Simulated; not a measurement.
Surface: C(100) 2x1 dimer surface, 2 rows of 3 dimers, 6 layers, bottom layer H-capped and fixed; cell 10.1 x 7.5 Å; about 4 Å thick over the host's atoms, 24 atoms held. These are PBE-D3(BJ) (plane waves to 420 eV, PAW) values and carry that method's errors. k mesh 1 x 2 x 1. The slab states were run without spin polarisation. Results hold for this slab, coverage and mesh. Each barrier is the saddle point's height over the relaxed start (climbing-image NEB, finished by a saddle search where needed); no vibrational corrections are included. The program's default check of the saddle order raised no doubt, which doesn't prove first order. The ends were relaxed from one prepared geometry each.

Elementary step: HF dissociates at its F-H bond, F on C and H on C (intradimer).

Start:

```csv
atom,x (Å),y (Å),z (Å)
C(5),4.400,1.887,4.721
C(19),4.400,4.401,4.721
C(42),6.221,0.629,6.273
C(43),7.609,0.630,6.280
C(44),5.742,1.887,5.580
C(45),8.096,1.885,5.583
C(46),6.912,1.888,4.565
C(56),6.205,3.144,6.305
C(57),7.603,3.144,6.245
C(58),5.742,4.401,5.580
C(59),8.096,4.403,5.584
C(60),6.912,4.400,4.565
C(62),6.915,3.144,3.763
C(70),6.221,5.659,6.274
C(71),7.609,5.658,6.280
F(a0),4.636,3.110,8.630
H(a1),5.379,3.125,8.030
```

End:

```
atom   x (Å)  y (Å)  z (Å)
-----  -----  -----  -----
C(5)   4.400  1.886  4.709
C(19)  4.400  4.401  4.709
C(42)  6.224  0.637  6.267
C(43)  7.614  0.637  6.263
C(44)  5.738  1.899  5.568
C(45)  8.096  1.902  5.573
C(46)  6.919  1.912  4.586
C(56)  6.103  3.144  6.380
C(57)  7.741  3.144  6.397
C(58)  5.738  4.389  5.568
C(59)  8.096  4.386  5.573
C(60)  6.919  4.376  4.586
C(62)  6.917  3.144  3.762
C(70)  6.224  5.650  6.267
C(71)  7.614  5.651  6.263
F(a0)  5.543  3.144  7.642
H(a1)  8.133  3.144  7.418
```

Task: Give the geometry at the top of the path.

Result: 
```csv
atom,x (Å),y (Å),z (Å)
C(5),4.40,1.89,4.72
C(19),4.40,4.40,4.72
C(42),6.23,0.63,6.28
C(43),7.62,0.63,6.26
C(44),5.73,1.89,5.58
C(45),8.10,1.90,5.58
C(46),6.93,1.90,4.57
C(56),6.22,3.14,6.22
C(57),7.69,3.14,6.39
C(58),5.73,4.40,5.58
C(59),8.10,4.39,5.58
C(60),6.93,4.39,4.57
C(62),6.92,3.14,3.76
C(70),6.23,5.65,6.28
C(71),7.62,5.65,6.26
F(a0),6.01,3.14,8.18
H(a1),7.06,3.14,7.85
```
It lies 0.62 eV over the start.
